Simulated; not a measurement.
**A computed series for Ag: response to strain**

The reference is Ag in the fcc (Cu type) structure (space group Fm-3m, No. 225; a = 4.148 Å; relaxed with 0.1 eV smearing). Axes: x, y, z lie along the cube axes.

Strains are applied to the cell and any free atomic positions relax.

The values are results of PBE, no spin-orbit coupling, not measurements.

Candidates:
(a) uniaxial strain ε_zz = −3.00 %
(b) uniaxial strain ε_zz = −2.00 %
(c) uniaxial strain ε_zz = −1.00 %
(d) uniaxial strain ε_zz = −1.50 %

Notes on the quantities. energy relative to the base: free energy F.

**Question.** Order them by energy relative to the base, lowest first.

**Answer.** (c) uniaxial strain ε_zz = −1.00 % (+0.6 meV/atom), (d) uniaxial strain ε_zz = −1.50 % (+1.4 meV/atom), (b) uniaxial strain ε_zz = −2.00 % (+2.5 meV/atom), (a) uniaxial strain ε_zz = −3.00 % (+5.9 meV/atom)

No phonon test of stability was made.
